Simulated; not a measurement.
Subject: the formation energy of NiC (rock salt, Fm-3m) from the elements. Reaction: C (graphite) + Ni (fcc) → NiC (rock salt). Negative: the products are lower in energy. The value is per atom of the solid.

NiC (rock salt, Fm-3m), 2 atoms in the cell; this is a structure built by hand that this text hasn't matched to a measured one; spin state with PBE: no moments, k-point mesh 14×14×14 on the run's own vectors.
```yaml
crystal:
  lattice:
    - [0.00000, 2.01819, 2.01819]
    - [2.01819, 0.00000, 2.01819]
    - [2.01819, 2.01819, 0.00000]
  atoms:
    - { symbol: Ni, position: [0.00000, 0.00000, 0.00000] }
    - { symbol: C, position: [0.50000, 0.50000, 0.50000] }
```

C (graphite, P6₃/mmc), 4 atoms in the cell, k-point mesh 18×18×6 on the run's own vectors. Conventional cell: a = b = 2.4650 Å, c = 6.7419 Å, α = β = 90.00°, γ = 120.00°.

Ni (fcc, Fm-3m), 1 atom in the cell; spin state with PBE: net moment 0.6 μB a cell, k-point mesh 30×30×30 on the run's own vectors. Conventional cell: a = 3.4800 Å, b = 3.4800 Å, c = 3.4800 Å, α = 90.00°, β = 90.00°, γ = 90.00°.

Computed with an electronic-structure code (plane waves, PAW), the program's default PAW set, cutoff 420 eV, 500 eV for r2SCAN. The structures are at rest with PBE+D3(BJ); other levels are single points on them. Neutral cells; Fermi-Dirac smearing of at most 0.10 eV in the solids, energies taken to zero width. The lattices are those relaxed with PBE+D3(BJ), so at other levels the solids can be strained, which adds to the spread. A dispersion term (D3(BJ), or D4 for r2SCAN) was computed beside these levels and is taken off wherever the name lacks it. No zero-point or thermal terms. Spin states are those reached from the starting moments, not proven ground states.

Task: Predict the value from r2SCAN+D4.

Result: 1.01 eV/atom, for C (graphite) + Ni (fcc) → NiC (rock salt).

Task: What do the other levels give, and how wide is the spread?

Result: 
```tsv
Functional	value (eV/atom)	less r2SCAN+D4
PBE	1.08	0.07
PBE+D3(BJ)	1.07	0.06
```

The levels span 0.07 eV/atom, from r2SCAN+D4 (1.01) to PBE (1.08).

The program is a first-principles code.
